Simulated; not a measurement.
Amorphous indium oxide (In42O63), 105 atoms at 6.26 g/cm³, one PBE-relaxed geometry, zone centre. Methods: PBE, scalar-relativistic without spin-orbit coupling; r2SCAN, scalar-relativistic without spin-orbit coupling. Plane waves to 420 eV (r2SCAN 500 eV). At PBE the levels at the filled edge of the gap are localised (band-tail or defect states). The spacing between the highest filled and the lowest empty level is a value of this cell, not a gap of the glass in general. All rungs ran without spin polarisation.

A CHGNet melt-quench gave the starting glass, which DFT then relaxed. O atoms were pushed apart under 1.9 Å during the dynamics, to hinder bonds among them. The hot cell started wider than the set density and was brought back towards it in steps. It is the lowest in DFT energy of 4 quenches. It is a model cell: composition and starting density were chosen by hand, and all elements were melted together. No dispersion term was used. Its density started from a set value of 6.26 and ended at 6.26 g/cm³. The quench (nominally 180 K/ps over its main leg) was far faster than any real one, so the model tends to hold more defects than a real film. One small periodic cell is one sample of the glass; other quenches scatter about these values. The volume was held where the preparation left it and the shape relaxed, at a PBE pressure of -2.9 GPa (tension). Stress components on the final sampling reach 2.9 GPa.

The relaxation ran on the zone centre alone. At PBE the level gap is 0.31 eV on a 2×2×2 Γ-centred mesh, and the spacing at the zone centre alone 0.29 eV.

Question: What zone-centre spacing does r2SCAN give, roughly?

Answer: 0.73 eV (+0.43 eV against PBE).

The highest filled and the lowest empty state spread over these numbers of atoms (participation numbers): PBE: 6.0 and 95.1; r2SCAN: 7.9 and 98.6.
